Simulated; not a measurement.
# Computed paths: Hf-vacancy pair in hcp Ru, neutral cell

System: Hf-vacancy pair (Hf on one host Ru site, one Ru site vacant) in hcp Ru (neutral cell). The numbers are results of PBE, PAW (plane waves to 420 eV), not measurements.

36-site cell at the relaxed PBE lattice, a 2×2×2 k-point mesh shifted by half a step along c, smearing 0.10 eV, spin-restricted, no finite-size correction. Energies are static. Spin-orbit coupling is left out. Forms of the defect that were not tried may lie lower.

Barriers and site energies: single points on a 4×4×4 k-point mesh shifted by half a step along c at the bands' geometries (they differ from the bands' own by up to 0.14 eV, and are uncertain by about as much).

```json
[
 {"Route": "direct exchange of Hf with the vacancy (Hf-vacancy distance between ideal sites 2.66 Å throughout)", "Start site over the lowest site run (eV)": "0.00", "Hop (Å)": "2.24", "Forward barrier (eV)": "0.56", "Backward barrier (eV)": "0.56", "Neighbours at the start": "2 Ru at 2.67, 2 Ru at 2.70, 2 Ru at 2.76, Ru at 2.81, 2 Ru at 2.83, 2 Ru at 2.85 Å", "Neighbours at the saddle": "4 Ru at 2.53, 4 Ru at 3.04 Å", "Saddle order": "not checked, on a symmetry element", "Forward, on the band's own sampling (eV)": "0.70"},
 {"Route": "direct exchange of Hf with the vacancy (Hf-vacancy distance between ideal sites 2.72 Å throughout)", "Start site over the lowest site run (eV)": "0.03", "Hop (Å)": "2.38", "Forward barrier (eV)": "0.98", "Backward barrier (eV)": "0.98", "Neighbours at the start": "2 Ru at 2.68, Ru at 2.72, 2 Ru at 2.74, Ru at 2.75, 2 Ru at 2.78, Ru at 2.80, Ru at 2.82, Ru at 2.92 Å", "Neighbours at the saddle": "Ru at 2.52, 2 Ru at 2.53, Ru at 2.62, 4 Ru at 2.94 Å", "Saddle order": "not checked, on a symmetry element", "Forward, on the band's own sampling (eV)": "0.97"}
]
```

Paths come from CI-NEB runs. Of the routes that converged and passed our checks, the lowest saddle point lies 0.56 eV above the lowest of the sites run (direct exchange of Hf with the vacancy (Hf-vacancy distance between ideal sites 2.66 Å throughout)); other sites, such as split forms, and other routes may lie lower. A band can be held on a symmetry element, so unchecked saddle points there may be too high.

The whole set of runs took very roughly 2.2 core-hours.
